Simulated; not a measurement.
**A computed series for SnSe2: response to strain**

Base system: SnSe$_{2}$ in the CdI2 type structure (space group P-3m1, No. 164; a = 3.794 Å, c = 5.744 Å; layered, stacked along the Cartesian z axis).

Strains are applied to the cell and any free atomic positions relax.

The values are results of PBEsol-D3(BJ) (plane waves to 420 eV, PAW, no spin-orbit coupling), not measurements.

Notes on the quantities. energy relative to the base: free energy F.

```json
[
 {"isotropic strain (%)": "-2.5", "energy relative to the base (meV/atom)": "23.1"},
 {"isotropic strain (%)": "-2", "energy relative to the base (meV/atom)": "14.6"},
 {"isotropic strain (%)": "-1", "energy relative to the base (meV/atom)": "3.5"},
 {"isotropic strain (%)": "-0.5", "energy relative to the base (meV/atom)": "0.9"},
 {"isotropic strain (%)": "0", "energy relative to the base (meV/atom)": "0.0"},
 {"isotropic strain (%)": "1", "energy relative to the base (meV/atom)": "?"},
 {"isotropic strain (%)": "1.5", "energy relative to the base (meV/atom)": "7.2"},
 {"isotropic strain (%)": "2", "energy relative to the base (meV/atom)": "12.5"},
 {"isotropic strain (%)": "2.5", "energy relative to the base (meV/atom)": "19.2"}
]
```

Problem. Fit ΔE = Aε² + Bε³ (ε in %) to the rows shown and predict the withheld row.

Solution. Least squares on the printed values gives A = 3.39 and B = -0.13 meV/atom (largest residual 0.1 meV/atom); this predicts 3.3 meV/atom, and the run gives 3.3 meV/atom, in agreement.

A case with no gap was solved on a k-mesh chosen for an insulator, which is coarse for it. Whether these cells are dynamically stable was not tested. The final runs are not spin-polarised.

The program is a code for electronic structure.
